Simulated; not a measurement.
An unnamed-code run: NaYS2; unnamed-code PBEsol, no spin-orbit coupling.

Input:

Unnamed-code input:
```yaml
crystal:
  lattice:
    - [1.9678938518, 1.1361640451, 6.5853979874]
    - [-1.9678938518, 1.1361640451, 6.5853979874]
    - [0, -2.2723280901, 6.5853979874]
  atoms:
    - { symbol: Y, position: [0, 0, 0] }
    - { symbol: Na, position: [0.5, 0.5, 0.5] }
    - { symbol: S, position: [0.2574176459, 0.2574176459, 0.2574176459] }
    - { symbol: S, position: [0.7425823541, 0.7425823541, 0.7425823541] }
basis: { ecutwfc: 420, ecutrho_ratio: 4, xc_grid: 2, fft_grid_basis: typed }
kpoints: { mp_grid: { grid: [10, 10, 10] } }
hamiltonian:
  xc: pbesol
  dispersion: none
  pseudopotentials: { kind: paw }
scf: { occupations: { method: fermi_dirac, width: 0.05 }, convergence: { dr2_threshold: 0.0000000004 } }
output: { forces: true, stress: true }
```

Output:

```
WARN dft: RAYON_NUM_THREADS=1 ignored (pool sized by the plan → 1); use --threads N
Pseudopotentials: kind: paw
Pseudopotential: Y, paw, valence charge 11
Pseudopotential: Na, paw, valence charge 9
Pseudopotential: S, paw, valence charge 6
Functional definition: PBEsol
Crystal: 4 atoms, lattice volume = 88.344 Å³
Basis set: ecut = 420 eV, 1739 PW (Γ), exchange–correlation on 96×96×96 points (8 copies of the dense FFT grid, shifted against one another)
Bands: 20, of which v1, the nominal top of the filled ones, is band 16 counted from 1 (15 counted from 0)
Symmetry: 12 space group operations
Space group: R-3m (ITA 166), of the structure as read, at distance tolerance 4.5e-5 Å
k-points: 116 of 1000
PAW frozen core: Y, regenerated for the run's functional, and the local potential with it
PAW frozen core: Na, regenerated for the run's functional, and the local potential with it
PAW frozen core: S, regenerated for the run's functional, and the local potential with it
Initial density: superposition of atomic densities (neutral atoms: chi_scale 0, normalization atom), corrected by the library's trained network
Initial wavefunctions: pseudopotential atomic-orbital guess
Eigensolver: davidson
Functional: x = pbesol(κ = 0.804, μ = 0.12345679012345678), c = pbesol(β = 0.046)
SCF iter   1: F=—  HF=-7048.319094 eV  |F-HF|=—  |Δ(HF+E_count)|=         —  Δρ=4.38e-3  dr2=2.84e-2  ethr=1.77e-3  ⟨swp⟩=7.4  Hψ=11175  notcnv=0
all-band conjugate gradients solve this SCF's bands
preconditioner: auto → Resta (q_TF=auto, 2.303 Å⁻¹)
SCF iter   2: F=—  HF=-7048.310084 eV  |F-HF|=—  |Δ(HF+E_count)|=   9.01e-3  Δρ=1.68e-3  dr2=3.66e-3  ethr=8.86e-5  ⟨swp⟩=2.4  Hψ=4006  notcnv=0
SCF iter   3: F=—  HF=-7048.309400 eV  |F-HF|=—  |Δ(HF+E_count)|=   6.85e-4  Δρ=4.89e-4  dr2=2.17e-4  ethr=1.14e-5  ⟨swp⟩=2.0  Hψ=3194  notcnv=0
SCF iter   4: F=—  HF=-7048.309429 eV  |F-HF|=—  |Δ(HF+E_count)|=   2.98e-5  Δρ=1.20e-4  dr2=3.39e-5  ethr=6.78e-7  ⟨swp⟩=2.0  Hψ=3031  notcnv=0
SCF iter   5: F=—  HF=-7048.309440 eV  |F-HF|=—  |Δ(HF+E_count)|=   1.06e-5  Δρ=4.34e-5  dr2=1.83e-6  ethr=1.06e-7  ⟨swp⟩=2.0  Hψ=2994  notcnv=0
SCF iter   6: F=—  HF=-7048.309460 eV  |F-HF|=—  |Δ(HF+E_count)|=   1.97e-5  Δρ=1.00e-5  dr2=2.45e-7  ethr=5.72e-9  ⟨swp⟩=2.4  Hψ=3341  notcnv=0
SCF iter   7: F=—  HF=-7048.309460 eV  |F-HF|=—  |Δ(HF+E_count)|=   2.60e-8  Δρ=3.36e-6  dr2=2.30e-8  ethr=7.64e-10  ⟨swp⟩=2.0  Hψ=3942  notcnv=0
SCF iter   8: F=-7048.309460 eV  HF=-7048.309460 eV  |F-HF|=1.11e-10  |Δ(HF+E_count)|=  9.28e-10  Δρ=5.25e-7  dr2=2.92e-10  ethr=1.25e-12  ⟨swp⟩=3.6  Hψ=9693  notcnv=0
SCF 1 converged in 8 iterations: F = -7048.309460 eV  dr2 = 2.92e-10
SCF converged after 8 iterations
Free energy (F): -7048.309460 eV
Harris-Foulkes:  -7048.309460 eV  (|F-HF|=1.11e-10)
Internal energy: -7048.309460 eV  (E = F + TS)
E sigma→0 (E₀):  -7048.309460 eV
Fermi energy:    6.868126 eV
--- Per-component energies (eV) ---
  E_band       = -320.954907
  E_kinetic    = 642.089798
  E_local      = -2118.615307  (includes V_loc(G=0)·N_el)
  E_nonlocal   = 223.863192
  E_hartree    = 730.671927
  E_xc         = -405.177246
  E_vxc        = -426.255500  (∫ρ·V_xc dr)
  E_paw        = -4195.179094  (= ΣΔE_a)
  E_vpaw       = -103.380871  (= ΣTr[D̂ρ^β])
  E_aug_tail   = -0.000022  (compensation charges beyond the density's cutoff)
  E_ewald      = -1926.290073
  E_core_change = 0.327365  (= ΣΔE_core)
  E_smearing   = -0.000000  (= −TS)
  E_closure    = -0.000000  (closes the sum)
  Σ components = -7048.309460   (vs F -7048.309460, Δ=0.00e0)
  [band-id]    e_kinetic+e_local+e_nonlocal+2·e_hartree+e_vxc+e_vpaw+e_augmentation_tail = -320.954856   (vs E_band -320.954907, Δ=5.04e-5)
--- Forces (eV/Å), atoms counted from 1 ---
  atom   1  Y      0.00000000     0.00000000    -0.00000000
  atom   2  Na     0.00000000     0.00000000     0.00000000
  atom   3  S     -0.00000000    -0.00000000    -0.00102085
  atom   4  S      0.00000000     0.00000000     0.00102085
  max |Σ_I F_I| component: 4.38e-29 eV/Å
--- Stress (GPa, compression-positive) ---
       -0.000263       0.000000      -0.000000
        0.000000      -0.000263       0.000000
       -0.000000       0.000000       0.004183
  P = ⅓ Tr σ = 0.0012 GPa (0.012 kbar)
  The stress holds the Pulay correction. Without it, at fixed plane waves, as pw.x and ABINIT print it: P = -0.0018 GPa
  The stress includes an estimate of the error left by incomplete SCF convergence (largest component 0.0001 GPa).
--- Band table ---
  band table: none
```

No phonon test of stability was made. The cell is NaYS₂ (space group R-3m, No. 166; a model cell).
